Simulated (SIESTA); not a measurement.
## A self-consistent single point of double-hcp Mg (P6_3/mmc, 4 atoms in the cell) with SIESTA

Computed with GGA PBE, numerical atomic orbitals DZP, PseudoDojo PBE standard norm-conserving potentials (rewritten from UPF to PSML) (SIESTA).

Input:

```
# files in the folder: Mg.psml (PseudoDojo PBE standard)
SystemName  Mg
SystemLabel siesta

NumberOfAtoms                4
NumberOfSpecies              1
%block ChemicalSpeciesLabel
  1 12 Mg
%endblock ChemicalSpeciesLabel
LatticeConstant              1.0 Ang
%block LatticeVectors
     3.157134000    0.000000000    0.000000000
    -1.578567000    2.734157000    0.000000000
     0.000000000    0.000000000   10.254883000
%endblock LatticeVectors
AtomicCoordinatesFormat      Fractional
%block AtomicCoordinatesAndAtomicSpecies
     0.000000000    0.000000000    0.000000000  1
     0.000000000    0.000000000    0.500000000  1
     0.333333000    0.666667000    0.250000000  1
     0.666667000    0.333333000    0.750000000  1
%endblock AtomicCoordinatesAndAtomicSpecies

XC.functional                GGA
XC.authors                   PBE
PAO.BasisSize                DZP
PAO.EnergyShift              0.005 Ry
MeshCutoff                   300 Ry
%block kgrid.MonkhorstPack
    8   0   0  0.0
    0   8   0  0.0
    0   0   3  0.0
%endblock kgrid.MonkhorstPack
OccupationFunction           MP
OccupationMPOrder            0
ElectronicTemperature        136.0 meV

MaxSCFIterations             150
SCF.Mixer.Method             Pulay
SCF.Mixer.Weight             0.2
SCF.Mixer.History            8
SCF.DM.Tolerance             1.0E-05
Diag.ParallelOverK           true
WriteForces                  true
```

Output (repeated stretches shortened):

```
reinit: Reading from file input.fdf

reinit: System Name: Mg
reinit: System Label: siesta

coor:   Atomic-coordinates input format  =     Fractional

siesta: Atomic coordinates (Bohr) and species
siesta:      0.00000   0.00000   0.00000  1        1
siesta:      0.00000   0.00000   9.68946  1        2
siesta:     -0.00000   3.44454   4.84473  1        3
siesta:      2.98306   1.72227  14.53419  1        4

siesta: System type = bulk

initatomlists: Number of atoms, orbitals, and projectors:      4    36    32

siesta: ******************** Simulation parameters ****************************
redata: Spin configuration                          = none
redata: Time-Reversal Symmetry                      = T
redata: Number of Atomic Species                    =        1
redata: Mesh Cutoff                                 =   300.0000 Ry
redata: Net charge of the system                    =     0.0000 |e|
redata: Min. number of SCF Iter                     =        0
redata: Max. number of SCF Iter                     =      150
redata: SCF convergence failure will abort job
redata: SCF mix quantity                            = Hamiltonian
redata: Mix DM or H after convergence               =   F
redata: Recompute H after scf cycle                 =   F
redata: Mix DM in first SCF step                    =   T
redata: No kicks to SCF
redata: DM Mixing Weight for Kicks                  =     0.5000
redata: Require Harris convergence for SCF          =   F
redata: Harris energy tolerance for SCF             =     0.000100 eV
redata: Require DM convergence for SCF              =   T
redata: DM tolerance for SCF                        =     0.000010
redata: Require EDM convergence for SCF             =   F
redata: EDM tolerance for SCF                       =     0.001000 eV
redata: Require H convergence for SCF               =   T
redata: Hamiltonian tolerance for SCF               =     0.001000 eV
redata: Require (free) Energy convergence for SCF   =   F
redata: (free) Energy tolerance for SCF             =     0.000100 eV
redata: Using DFT-D3 dispersion                     =   F
redata: Using Saved Data (generic)                  =   F
redata: Method of Calculation                       = Diagonalization
redata: Electronic Temperature                      =  1578.2145 K
redata: Number of TDED substeps                     =        3
redata: Dynamics option                             = Single-point calculation
redata: Save all siesta data in one NC              =   F
redata: ***********************************************************************

%block SCF.Mixers
  Pulay
%endblock SCF.Mixers

%block SCF.Mixer.Pulay
  # Mixing method
  method pulay
  variant stable

  # Mixing options
  weight 0.2000
  weight.linear 0.2000
  history 8
%endblock SCF.Mixer.Pulay

DM_history_depth set to one: no extrapolation allowed by default for geometry relaxation
Size of DM history Fstack: 1
Total number of electrons:    40.000000
Total ionic charge:    40.000000

* ProcessorY, Blocksize:    1  37

* Orbital distribution balance (max,min):    36    36

k-point displ. along   1 input, could be:     0.00    0.50
k-point displ. along   2 input, could be:     0.00    0.50
 Kpoints in:          120 . Kpoints trimmed:          110

siesta: k-grid: Number of k-points = 110
siesta: k-points from Monkhorst-Pack grid
siesta: k-cutoff (effective) =    12.629 Ang
siesta: k-point supercell and displacements
siesta: k-grid:     8     0     0      0.000
siesta: k-grid:     0     8     0      0.000
siesta: k-grid:     0     0     3      0.000

diag: Algorithm                                     = D&C
diag: Parallel over k                               =   F
diag: Use parallel 2D distribution                  =   F
diag: Parallel block-size                           = 37
diag: Parallel distribution                         =     1 x     1
diag: Used triangular part                          = Lower
diag: Absolute tolerance                            =  0.100E-15
diag: Orthogonalization factor                      =  0.100E-05
diag: Memory factor                                 =  1.0000

superc: Internal auxiliary supercell:     7 x     7 x     3  =     147
superc: Number of atoms, orbitals, and projectors:    588   5292   4704

                        Single-point calculation

superc: Internal auxiliary supercell:     7 x     7 x     3  =     147
superc: Number of atoms, orbitals, and projectors:    588   5292   4704

outcell: Unit cell vectors (Ang):
        3.157134    0.000000    0.000000
       -1.578567    2.734157    0.000000
        0.000000    0.000000   10.254883

outcell: Cell vector modules (Ang)   :    3.157134    3.157133   10.254883
outcell: Cell angles (23,13,12) (deg):     90.0000     90.0000    120.0000
outcell: Cell volume (Ang**3)        :     88.5212
new_DM -- step:     1
Initializing Density Matrix...

Attempting to read DM from file... Failed...
DM filled with atomic data:

InitMesh: MESH = 30 x 30 x 108 = 97200
InitMesh: Mesh cutoff (required, used) =   300.000   306.541 Ry

stepf: Methfessel-Paxton step function
       Using Hermite-Gauss polynomials of order  0

        iscf     Eharris(eV)        E_KS(eV)     FreeEng(eV)     dDmax    Ef(eV) dHmax(eV)
   scf:    1    -6449.903106    -6462.450170    -6462.464254  1.143483 -3.112007  2.718084
   scf:    2    -6462.507356    -6462.478971    -6462.492468  0.021903 -3.137045  2.106291
   scf:    3    -6462.559516    -6462.521529    -6462.533393  0.071821 -3.226340  0.014332
   scf:    4    -6462.521530    -6462.521530    -6462.533389  0.000689 -3.230226  0.025699
   scf:    5    -6462.521401    -6462.521468    -6462.533378  0.002427 -3.228621  0.044182
   scf:    6    -6462.521567    -6462.521519    -6462.533396  0.001550 -3.229953  0.001678
   scf:    7    -6462.521516    -6462.521517    -6462.533396  0.000058 -3.229911  0.000096
mix: Pulay -- inversion failed, > SVD [rank/size] 3 / 6
   scf:    8    -6462.521517    -6462.521517    -6462.533396  0.000003 -3.229908  0.000003

SCF Convergence by DM+H criterion
max |DM_out - DM_in|         :     0.0000033920
max |H_out - H_in|      (eV) :     0.0000027538
SCF cycle converged after 8 iterations

Using DM_out to compute the final energy and forces

siesta: E_KS(eV) =            -6462.5215

siesta: E_KS - E_eggbox =     -6462.5215

siesta: Atomic forces (eV/Ang):
     1    0.000000    0.000000   -0.000000
     2    0.000000   -0.000000    0.000000
     3    0.000134   -0.000076   -0.000000
     4   -0.000134    0.000076    0.000000
   Tot    0.000000    0.000000    0.000000
   Max    0.000134
   Res    0.000063    sqrt( Sum f_i^2 / 3N )
   Max    0.000134    constrained

Stress tensor Voigt[x,y,z,yz,xz,xy] (kbar):      -53.54      -52.67      -49.21        0.00       -0.00        0.75
(Free)E + p*V (eV/cell)    -6459.6712
Target enthalpy (eV/cell)    -6462.5334

siesta: Program's energy decomposition (eV):
siesta: Ebs     =     -1815.072398
siesta: Eions   =      7891.419711
siesta: Ena     =       535.056654
siesta: Ekin    =      3674.105049
siesta: Enl     =     -1952.267819
siesta: Eso     =         0.000000
siesta: Edftu   =         0.000000
siesta: DEna    =        31.153287
siesta: DUscf   =         0.802001
siesta: DUext   =         0.000000
siesta: Ex      =      -811.930033
siesta: Ec      =       -48.020945
siesta: Exc     =      -859.950978
siesta: Eharris =     -6462.521517
siesta: Etot    =     -6462.521517
siesta: FreeEng =     -6462.533396

siesta: Stress tensor (static) (eV/Ang**3):
siesta:    -0.033416    0.000469   -0.000000
siesta:     0.000469   -0.032874    0.000000
siesta:    -0.000000    0.000000   -0.030712

siesta: Cell volume =         88.521176 Ang**3

siesta: Pressure (static):
siesta:                Solid            Molecule  Units
siesta:           0.00035216          0.00035217  Ry/Bohr**3
siesta:           0.03233394          0.03233499  eV/Ang**3
siesta:          51.80468009         51.80637057  kBar
```

The run converged in 8 iterations.

The cell has the four-layer double-hcp stacking (ABAC), not the two-layer hcp structure that magnesium takes at ambient conditions, though both have the space group P6_3/mmc. The starting cell comes from a database of computed structures (which also holds hypothetical and non-ambient phases and stackings), without a prior relaxation at this level. Its lattice was rescaled by a random factor within 2.5 % of one. Values carry the incompleteness of an atom-centred basis. With a pressure of about 5 GPa the cell is away from its equilibrium volume at this level.
